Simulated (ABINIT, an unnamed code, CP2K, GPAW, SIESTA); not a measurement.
# One structure in several programs: BN (P6_3mc, 4 atoms in the cell)

Band-structure calculation.

```xyz
4
Lattice="2.5131 0.0000 0.0000 -1.2565 2.1764 0.0000 0.0000 0.0000 4.1592" Properties=species:S:1:pos:R:3 pbc="T T T"
B      1.2565     0.7255     4.1581
B      0.0000     1.4509     2.0784
N      1.2565     0.7255     2.6007
N      0.0000     1.4509     0.5211
```

Shared settings, as the unnamed code writes them: kpoints.mp_grid.grid = 10 10 6; scf.occupations.method = fermi_dirac; scf.occupations.width = 0.05 eV. Potentials and cutoffs stand in the table.

| code | model | gap along the path (eV) | smallest direct gap (eV) | cutoff |
|---|---|---|---|---|
| SIESTA | GGA PBE, numerical atomic orbitals DZP, PseudoDojo PBE standard norm-conserving potentials (rewritten from UPF to PSML) | 5.21 | 8.57 | grid 300 Ry |
| unnamed code | PBE, default PAW files | 5.13 | 8.48 | default |
| CP2K | PBE, GPW, DZVP-MOLOPT-SR-GTH basis, GTH-PBE potentials (GTH_POTENTIALS) | 5.21 | 8.49 | grid 400 Ry |
| GPAW | PBE, GPAW PAW datasets PBE (gpaw-data 1.0.1) | 5.13 | 8.48 | 950 eV |
| ABINIT | PBE, PAW (JTH v2.0 PBE PAW) | 5.11 | 8.46 | 26 Ha |

The spread over the programs that give each value: gap along the path within 0.10 eV; smallest direct gap within 0.11 eV.

SIESTA and CP2K use small atom-centred bases, whose incompleteness enters pressures, forces and empty levels differently from a plane-wave cutoff.

The starting cell comes from a database of computed structures (which also holds hypothetical and non-ambient phases and stackings), without a prior relaxation at this level. Its lattice was rescaled by a random factor within 2.5 % of one.

Left out of this page: Quantum ESPRESSO and FLEUR (not drawn, or without a comparable value).

Keys are those of the unnamed code.
